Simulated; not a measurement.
Take PbO$_{2}$ in the rutile structure (space group P4_2/mnm, No. 136; a = 4.998 Å, c = 3.412 Å) as the base.

Modification: full substitution Pb → Bi; the structure is relaxed again.

Levels (PAW): PBEsol (420 eV, no spin-orbit coupling); PBEsol+SOC (420 eV, spin-orbit coupling included).

The geometry is relaxed with PBEsol.

PBEsol pressure: 0.0 GPa

Q: Predict the pressure from PBEsol+SOC.

A: The pressure goes from zero to 0.2 GPa.

Single points use the geometry relaxed with PBEsol. Differences between runs with and without spin-orbit coupling are approximate. Stability against distortions was not tested. For BiO2 in this form, whether it has been made was not checked. The runs without spin-orbit coupling are not spin-polarised. Gaps under 0.05 eV, about the width of the smearing, are given as zero.
